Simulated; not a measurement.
Consider a (7,0) GaN nanotube.

Levels: PBE (plane waves to 420 eV, PAW); the program with PBE with spin-orbit coupling; r2SCAN (plane waves to 500 eV, PAW). Unmarked values and the geometry are of the first. Mesh 1×1×6. No spin polarisation. It repeats along c; a and b span vacuum. A hypothetical model, rolled from the flat sheet. Only distortions within the start's symmetry and period were free.

Predict its relaxed size, energy and electronic structure.


- period along the axis (28 atoms) = 5.516 Å
- mean diameter = 7.31 Å
- radii of the innermost and outermost atoms = 3.58 and 3.73 Å
- energy over the flat sheet = +80 meV/atom
- PBE gap = 1.97 eV, direct at Γ
- electron mass along the axis (PBE) = 0.23 mₑ
- hole mass along the axis (PBE) = 4.7 mₑ
- valence and conduction edges under the vacuum level (PBE) = 5.66 and 3.68 eV
- PBE+SOC gap at this geometry = 1.97 eV
- r2SCAN gap at this geometry = 2.35 eV
